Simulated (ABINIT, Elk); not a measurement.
An Elk input for a self-consistent single point of HfSi₂ (Cmcm, 6 atoms in the cell) (DFT, PBE, all-electron FP-LAPW, Elk's shipped species files, APW+lo basis with extra local orbitals):

```
tasks
  0

xctype
  20

rgkmax
  7.5

gmaxvr
  16.0

nxlo
  2

lorbcnd
  .true.

rmtscf
  0.97

lmaxi
  3

stype
  0

swidth
  0.00499791

scale
  1.889726125

avec
    1.8441770000   -7.3791190000    0.0000000000
    1.8441770000    7.3791190000    0.0000000000
    0.0000000000    0.0000000000    3.6902040000

sppath
  'species/'

atoms
  2   : nspecies
  'Hf.in'   : spfname
  2   : natoms; atposl, bfcmt below
  0.8942600000  0.1057400000  0.2500000000    0.0 0.0 0.0
  0.1057400000  0.8942600000  0.7500000000    0.0 0.0 0.0
  'Si.in'   : spfname
  4   : natoms; atposl, bfcmt below
  0.2502100000  0.7497900000  0.2500000000    0.0 0.0 0.0
  0.7497900000  0.2502100000  0.7500000000    0.0 0.0 0.0
  0.4471700000  0.5528300000  0.7500000000    0.0 0.0 0.0
  0.5528300000  0.4471700000  0.2500000000    0.0 0.0 0.0

ngridk
  7 7 7
```

Task: Give the ABINIT input for the same structure, mesh, smearing and functional.

Result: One input that does it (others would too):

```
# HfSi2, PseudoDojo nc-sr-05 PBE standard
pp_dirpath "./"
pseudos "Hf.upf, Si.upf"
acell 3*1.0 Angstrom
rprim
         1.8441770000   -7.3791190000    0.0000000000
         1.8441770000    7.3791190000    0.0000000000
         0.0000000000    0.0000000000    3.6902040000
natom 6
ntypat 2
znucl 72 14
typat 1 1 2 2 2 2
xcart
         3.4849894553  -10.9955281407    1.7433687260
         3.4849894553   10.9955281407    5.2301061780
         3.4849894553    6.9664002797    1.7433687260
         3.4849894553   -6.9664002797    5.2301061780
         3.4849894553    1.4733773441    5.2301061780
         3.4849894553   -1.4733773441    1.7433687260
ecut 29
occopt 7
tsmear 0.136 eV
nband 27
kptopt 1
ngkpt 7 7 7
nshiftk 1
shiftk 0 0 0
nstep 60
tolvrs 1.0e-11
prtwf 0
prtden 0
enunit 1
```

Basis, cutoffs, solver keys and any potentials are the target program's own. This input uses DFT, PBE, plane waves, norm-conserving pseudopotentials (PseudoDojo nc-sr-05 PBE standard).

The starting cell comes from a database of computed structures (which also holds hypothetical and non-ambient phases and stackings), without a prior relaxation at this level. Its lattice was rescaled by a random factor within 2.5 % of one.
